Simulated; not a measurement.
Start from HgSe in the zinc blende structure (space group F-43m, No. 216; a = 6.183 Å). Axes: x, y, z lie along the cube axes.

Level of theory: r2SCAN (PAW, no spin-orbit coupling).

Before the change:

| Quantity | Result |
|---|---|
| Pressure | 0.0 GPa |
| Volume per atom | 29.55 Å³ |

One thing is altered: compressive biaxial strain of 3.14 % in the plane normal to [001], as in epitaxy on a mismatched substrate; the out-of-plane cell vector and the atoms relax.

Question: Predict the new pressure and volume per atom.

Answer: The pressure (mean of the normal stresses, compression positive) goes from zero to 0.8 GPa; the volume per atom drops by 0.53 Å³, from 29.55 Å³ to 29.02 Å³.

A case with no gap was solved on a k-mesh chosen for an insulator, which is coarse for it. Stability against distortions was not tested. All final runs are without spin polarisation.
